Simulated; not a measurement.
Consider BP in the zinc blende structure (space group F-43m, No. 216; a = 4.5366 Å).

Structures relaxed with r2SCAN (plane waves to 500 eV, PAW, no spin-orbit coupling).

Base:

Simulated powder pattern, Cu Kα1, λ = 1.54056 Å (kinematic, ideal powder, no thermal factors, no anomalous dispersion; the 14 strongest lines at most, above 2 %, up to 2θ = 90°):

```tsv
2θ (°)	I/Imax (%)	hkl
34.21	100	(111)
39.70	25	(200)
57.40	43	(220)
68.55	35	(311)
72.06	5.8	(222)
85.56	7.1	(400)
```

Now apply this change: the cell is scaled by 1.0252 in all directions; the atoms relax in the strained cell.

After the change:

Simulated powder pattern, Cu Kα1, λ = 1.54056 Å (kinematic, ideal powder, no thermal factors, no anomalous dispersion; the 14 strongest lines at most, above 2 %, up to 2θ = 90°):

| 2θ (°) | d (Å) | I/Imax (%) | hkl |
|---|---|---|---|
| 33.34 | 2.685 | 100 | (111) |
| 38.69 | 2.325 | 25 | (200) |
| 55.87 | 1.644 | 43 | (220) |
| 66.64 | 1.402 | 35 | (311) |
| 70.02 | 1.343 | 5.8 | (222) |
| 82.98 | 1.163 | 7.0 | (400) |

The indices refer to the base's conventional cell; one index is shown for lines that coincide.

Stability against distortions was not tested.

The program is an electronic-structure code.
